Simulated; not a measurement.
The starting structures come from a database of crystals and need not be the phases stable at ambient conditions.

 Where the default PAW files enter, the runs use the earlier of the program's two default sets.

Evanescent states of Pb₂SeS (R-3m, not sure to be the ambient phase, 4 atoms a cell, 27.5 Å³ an atom) along the normal of (101)

Computed with PBEsol (plane waves, PAW).

The gap is the functional's own. No spin-orbit coupling. Mid-gap values are interpolated on the energy grid.

Energies count from the valence-band top; κ is the least over a 8×4 mesh across the current.

```tsv
E (eV)	κ (1/Å)	where
0.025	0.026	Γ
0.075	0.038	off Γ
0.125	0.039	off Γ
0.175	0.034	off Γ
0.225	0.017	off Γ
```

**Question.** How thick must the barrier be to attenuate the transmission by 10^8 when the electrodes' Fermi level lies at 0.225 eV, and what attenuation does that film give at 0.125 eV?

**Answer.** d = 8 ln 10 / (2 × 0.017) = 541.8 Å. At 0.125 eV it gives 8 × 0.039/0.017 = 18.4 decades.
